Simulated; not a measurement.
## Worked example: self-consistent single point of Co₂HgTe₄ (I-4, 7 atoms in the cell) in the unnamed code

Method of the run: LDA (PW92), default PAW files made with PBE (plane waves; the unnamed code).

The input file:

Unnamed-code input:
```yaml
crystal:
  lattice:
    - [-3.18389000, 3.18389000, 5.90884100]
    - [3.18389000, -3.18389000, 5.90884100]
    - [3.18389000, 3.18389000, -5.90884100]
  atoms:
    - { symbol: Co, position: [0.50000000, 0.50000000, 0.00000000], spin: 3.0 }
    - { symbol: Co, position: [0.25000000, 0.75000000, 0.50000000], spin: 3.0 }
    - { symbol: Hg, position: [0.00000000, 0.00000000, 0.00000000] }
    - { symbol: Te, position: [0.39000000, 0.88000000, 0.01000000] }
    - { symbol: Te, position: [0.87000000, 0.38000000, 0.99000000] }
    - { symbol: Te, position: [0.12000000, 0.13000000, 0.51000000] }
    - { symbol: Te, position: [0.62000000, 0.61000000, 0.49000000] }
kpoints:
  mp_grid: { grid: [3, 3, 3] }
hamiltonian:
  xc: lda
  pseudopotentials: { kind: paw }
magnetization:
  spin_polarized: true
scf:
  occupations: { method: cold, width: 0.05 eV }
output:
  forces: true
  eigenvalues: true
  stress: true
```

Log, with long lists cut:

```
WARN basis.ecutwfc = 420 eV, the default
WARN dft: RAYON_NUM_THREADS=1 ignored (pool sized by the plan → 1); use --threads N
Pseudopotentials: kind: paw
Pseudopotential: Co, paw, valence charge 17
Pseudopotential: Hg, paw, valence charge 20
Pseudopotential: Te, paw, valence charge 16
Crystal: 7 atoms, lattice volume = 239.595 Å³
Basis set: ecut = 420 eV, 4683 PW (Γ)
Bands: 75, of which v1, the nominal top of the filled ones, is band 59 counted from 1 (58 counted from 0)
Symmetry: 4 space group operations
Space group: I-4 (ITA 82), of the structure as read, at distance tolerance 6.2e-5 Å
Magnetic group: BNS 82.39 (UNI 699), of the structure as read, at distance tolerance 6.2e-5 Å
k-points: 6 of 27 (time reversal used)
PAW frozen core: Co, regenerated for the run's functional, and the local potential with it
PAW frozen core: Hg, regenerated for the run's functional, and the local potential with it
PAW frozen core: Te, regenerated for the run's functional, and the local potential with it
Initial density: superposition of atomic densities (chi_scale 0.1, normalization cell)
Starting moments: Σ|m| = 6 μB on 2 of 7 sites
Initial wavefunctions: pseudopotential atomic-orbital guess
Eigensolver: davidson
Functional: x = slater, c = lda
SCF iter   1: F=—  HF=-50952.075509 eV  |F-HF|=—  |Δ(HF+E_count)|=         —  Δρ=4.74e-2 (↑2.83e-2 ↓4.74e-2)  dr2=4.31e0  dr2_m=2.83e0  M=4.320 μB ∫|m|=4.347 μB  β_m=0.30  ethr=3.10e-3  ⟨swp⟩=6.0  Hψ=3326  notcnv=0  defer=9
Mixer restart at iter 1: flushing history
all-band conjugate gradients solve this SCF's bands
preconditioner: auto → Kerker (q_TF=auto, 2.425 Å⁻¹)
spin=Collinear: Kerker preconditioning applied to the charge; magnetization (m = ρ↑ − ρ↓) channel mixes plain (no charge-response kernel on spin).
SCF iter   2: F=—  HF=-50952.795775 eV  |F-HF|=—  |Δ(HF+E_count)|=   7.20e-1  Δρ=3.42e-2 (↑2.59e-2 ↓3.42e-2)  dr2=2.42e0  dr2_m=1.79e0  M=4.228 μB ∫|m|=4.257 μB  β_m=0.65  ethr=3.10e-3  ⟨swp⟩=2.0  Hψ=1148  notcnv=0  defer=109
   [... lines left out ...]
SCF iter  27: F=—  HF=-50953.340209 eV  |F-HF|=—  |Δ(HF+E_count)|=   7.32e-9  S|Δr|=    0.00e0  Δρ=1.34e-5 (↑1.75e-6 ↓1.34e-5)  dr2=5.13e-7  dr2_m=8.15e-8  M=-0.059 μB ∫|m|=4.337 μB  β_m=0.96  ethr=4.56e-10  ⟨swp⟩=1.4  Hψ=778  notcnv=0  defer=128
SCF iter  28: F=—  HF=-50953.340209 eV  |F-HF|=—  |Δ(HF+E_count)|=   8.91e-9  S|Δr|=    0.00e0  Δρ=9.95e-6 (↑5.34e-6 ↓9.95e-6)  dr2=3.66e-7  dr2_m=5.92e-8  M=-0.059 μB ∫|m|=4.337 μB  β_m=0.71  ethr=4.35e-10  ⟨swp⟩=1.0  Hψ=772  notcnv=0  defer=128
SCF iter  29: F=—  HF=-50953.340209 eV  |F-HF|=—  |Δ(HF+E_count)|=   3.62e-9  S|Δr|=    0.00e0  Δρ=6.52e-6 (↑4.04e-6 ↓6.52e-6)  dr2=1.64e-7  dr2_m=2.83e-8  M=-0.059 μB ∫|m|=4.337 μB  β_m=0.54  ethr=3.10e-10  ⟨swp⟩=1.0  Hψ=772  notcnv=0  defer=128
SCF iter  30: F=-50953.340209 eV  HF=-50953.340209 eV  |F-HF|=5.96e-8  |Δ(HF+E_count)|=   1.51e-9  S|Δr|=    0.00e0  Δρ=4.12e-6 (↑2.63e-6 ↓4.12e-6)  dr2=6.62e-8  dr2_m=1.16e-8  M=-0.059 μB ∫|m|=4.337 μB  ethr=8.47e-11  ⟨swp⟩=10.6  Hψ=3615  notcnv=0
SCF 1 converged in 30 iterations: F = -50953.340209 eV  dr2 = 6.62e-8
WARN: the starting moments were not kept: 1 of 2 ended reversed and 1 kept their direction, counting a site from 0.1 μB …
Stability not checked (fill_not_monotonic)
SCF converged after 30 iterations
Magnetization: -0.0588 μB (58.9706 up, 59.0294 down)
Absolute magnetization: 4.3473 μB (∫|ρ↑−ρ↓|, with the PAW one-centre terms)
Spin contamination: 2.2024 ħ² per cell (⟨S²⟩ above its minimum at these occupations)
Per-site moments (μB) at R_I (Å): [(1.94631974460415, 1.1091651044661626), (-1.970312821076733, 1.1134784266949869), (5.201934288595979e-5, 1.1398435172451475), (-0.004764799314825995, 1.1091651044661626), (-0.004764799314826254, [...]
Free energy (F): -50953.340209 eV
Harris-Foulkes:  -50953.340209 eV  (|F-HF|=5.96e-8)
Internal energy: -50953.330935 eV  (E = F + TS)
E sigma→0 (E₀):  -50953.337118 eV
Entropy (-TS):   -0.009274 eV (-1.325 meV/atom)
Fermi energy:    6.152297 eV
--- Per-component energies (eV) ---
  E_band       = -2629.900658
  E_kinetic    = 2215.981716
  E_local      = -18650.085675  (includes V_loc(G=0)·N_el)
  E_nonlocal   = -205.719848
  E_hartree    = 9024.655654
  E_xc         = -1015.467520
  E_vxc        = -1072.313948  (∫ρ·V_xc dr)
  E_paw        = -30607.192639  (= ΣΔE_a)
  E_vpaw       = -2967.080176  (= ΣTr[D̂ρ^β])
   [... lines left out ...]
--- Stress (GPa, compression-positive) ---
       -8.000580      -0.000000      -0.000000
        0.000000      -8.000580      -0.000000
       -0.000000      -0.000000      -6.879577
  P = ⅓ Tr σ = -7.6269 GPa (-76.269 kbar)
  The stress holds the Pulay correction. Without it, at fixed plane waves, as pw.x and ABINIT print it: P = -7.6713 GPa
--- Band table (eV; the first three rows and the last of 12) ---
  k-point 0 ↑: bands = ["-108.7874", "-89.0114", "-86.8615", "-57.0889", "-57.0818", "-57.0818", "-52.7310", "-52.7310", "-52.6042", "-50.6372", "-50.5797", "-50.5797", "-30.1728", "-30.1724", "-30.1718", "-30.1718", "-30.1596", "-30.1595", [...]
  k-point 1 ↑: bands = ["-108.7874", "-89.0114", "-86.8615", "-57.0889", "-57.0818", "-57.0818", "-52.7310", "-52.7310", "-52.6042", "-50.6372", "-50.5797", "-50.5797", "-30.1726", "-30.1721", "-30.1721", "-30.1719", "-30.1595", "-30.1593", [...]
  k-point 2 ↑: bands = ["-108.7874", "-89.0114", "-86.8615", "-57.0889", "-57.0818", "-57.0818", "-52.7310", "-52.7310", "-52.6042", "-50.6372", "-50.5797", "-50.5797", "-30.1727", "-30.1721", "-30.1721", "-30.1718", "-30.1595", "-30.1593", [...]
  k-point 5 ↓: bands = ["-108.7876", "-89.0366", "-86.8600", "-57.0863", "-57.0835", "-57.0835", "-52.8332", "-52.6526", "-52.6526", "-50.6248", "-50.6248", "-50.5441", "-30.1738", "-30.1728", "-30.1728", "-30.1726", "-30.1598", "-30.1596", [...]
```

The run converged in 30 iterations.

The starting cell was generated: these elements placed on a structure prototype, without a prior relaxation; it need not be a known phase or ordering of this composition. Spin-orbit coupling is off. The magnetic order is the one reached from the typed start; others were not searched systematically. The program warned that a starting moment was not kept. With a pressure of about -8 GPa the cell is away from its equilibrium volume at this level. Forces in this geometry exceed 1 eV/Å. The unnamed code's pressure includes its estimate of the finite-basis (Pulay) stress.

Cost on one core of a shared machine: roughly 50 s.
